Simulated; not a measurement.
## Effect of B on a Al site, symmetric start on TiAl

Consider a 30-atom supercell of TiAl (space group P4/mmm, No. 123; a = 2.797 Å, c = 4.032 Å) at its relaxed geometry.

The change: one Al atom is replaced by B, atoms relaxed at fixed cell.

Calculations: Kohn–Sham DFT with the PBEsol functional, run with PAW and 420 eV plane waves, no SOC. Γ-centred 5×4×4 mesh, Fermi–Dirac width 0.05 eV.

```json
{
 "pressure": "-2.8 GPa (base 0.0 GPa)",
 "energy_gained_by_relaxation": "0.34 eV",
 "largest_displacement_of_a_host_atom_from_its_site_in_the_perfect_cell": "0.16 Å",
 "mean_distance_from_the_defect_site_to_the_four_Al_atoms_nearest_to_it_in_the_perfect_cell": "5.35 bohr (base 5.29 bohr)"
}
```

After relaxation the atoms nearest to B are Ti, at 2.68 Å, closer than any neighbour of an Al atom in the perfect cell (2.80 Å and up). So the Ti neighbours move inwards, while the four Al neighbours move outwards on average.

Cost of the whole job for the changed cell (relaxation, final SCF and bands): very roughly 15 core-minutes.

The cell is small, so the values are those of an ordered compound at a high defect concentration; dilute-limit values will differ. The defect started on the symmetric site and kept its symmetry, so it may sit on a saddle. All final runs are without spin polarisation. The defect cell is not spin-polarised.
